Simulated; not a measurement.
PbO, response to strain

The reference is PbO (space group P4/nmm, No. 129; a = 4.034 Å, c = 4.994 Å; layered, stacked along the Cartesian z axis).

Strains are applied to the cell and any free atomic positions relax.

Level of theory: plane-wave PAW DFT at the PBE-D3(BJ) level (unnamed code 420 eV), no spin-orbit coupling.

Notes on the quantities. energy relative to the base: free energy F.

| isotropic strain (%) | energy relative to the base (meV/atom) |
|---|---|
| -3 | 22.2 |
| -2.4 | 13.9 |
| -1.8 | 7.6 |
| -1.2 | ? |
| -0.6 | 0.8 |
| 0 | 0.0 |

**Question.** Fit ΔE = Aε² + Bε³ (ε in %) to the rows shown and predict the withheld row.

**Answer.** Least squares on the printed values gives A = 2.18 and B = -0.097 meV/atom (largest residual 0.0 meV/atom); this predicts 3.3 meV/atom, and the run gives 3.3 meV/atom, in agreement.

Stability against distortions was not tested. The D3 term's C6 switches between coordination references near this geometry, which can add small steps to energies.
